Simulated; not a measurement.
Base system: SiC in the zinc blende structure (space group F-43m, No. 216).

```xyz
2
Lattice="0.0000 2.1899 2.1899 2.1899 0.0000 2.1899 2.1899 2.1899 0.0000" Properties=species:S:1:pos:R:3 pbc="T T T"
Si     0.0000     0.0000     0.0000
C      1.0949     1.0949     1.0949
```

Cartesian axes are those of the cell as printed.

The values are results of PBE/PAW, without spin-orbit coupling, not measurements.

Strains are applied to the cell and any free atomic positions relax.

One change was made to it. Results:

The valence-band top at Γ (three highest levels, from the VBM) becomes 0.00, -0.18, -0.32 eV (base: 0.00, 0.00, 0.00 eV); the energy increases by 9.2 meV/atom; the band gap decreases by 0.22 eV, from 1.37 eV to 1.15 eV.

Name the change that was made.
(A) tensor shear ε_xy = +1.14 %
(B) tensor shear ε_xy = +1.43 %
(C) tensor shear ε_xy = +1.71 %
(D) tensor shear ε_xy = +0.29 %

C, tensor shear ε_xy = +1.71 %. For comparison, the band gap in the other runs: tensor shear ε_xy = +0.29 % gives 1.34 eV; tensor shear ε_xy = +1.14 % gives 1.24 eV; tensor shear ε_xy = +1.43 % gives 1.19 eV.

No phonon test of stability was made.
